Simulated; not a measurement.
The reference is CdS in the wurtzite structure (space group P6_3mc, No. 186; a = 4.196 Å, c = 6.830 Å).

The other end (x = 1) is ZnS in the wurtzite structure (space group P6_3mc, No. 186): 20.18 Å³/atom, gap 2.08 eV.

All numbers come from plane-wave PAW DFT at the PBE level (unnamed code 420 eV), no spin-orbit coupling.

Zn replaces a fraction x of Cd; each row is one arrangement (x, atoms in the cell, starting space group or random), fully relaxed.

One change was made to it. Results:

```json
[
 {"quantity": "mixing energy", "base": "–", "after": "+18 meV/atom"},
 {"quantity": "band gap", "base": "1.11 eV", "after": "1.27 eV"},
 {"quantity": "deviation of the volume from the linear (Vegard-type) interpolation", "base": "–", "after": "-0.6 %"},
 {"quantity": "gap character (in this cell's own zone, which can be folded)", "base": "direct at Γ", "after": "direct at Γ"}
]
```

Task: Which change produced these results?
(A) x(Zn) = 0.333, 12 atoms, R3
(B) x(Zn) = 0.5, 12 atoms, Cm (arrangement B)
(C) x(Zn) = 0.667, 12 atoms, Cm

Result: A, x(Zn) = 0.333, 12 atoms, R3. For comparison, the mixing energy in the other runs: x(Zn) = 0.5, 12 atoms, Cm (arrangement B) gives +23 meV/atom; x(Zn) = 0.667, 12 atoms, Cm gives +23 meV/atom.

Each cell is one ordered arrangement of few atoms, which overstates ordering effects compared with a random alloy. No phonon test of stability was made. k-point labels follow each cell's own Brillouin zone.
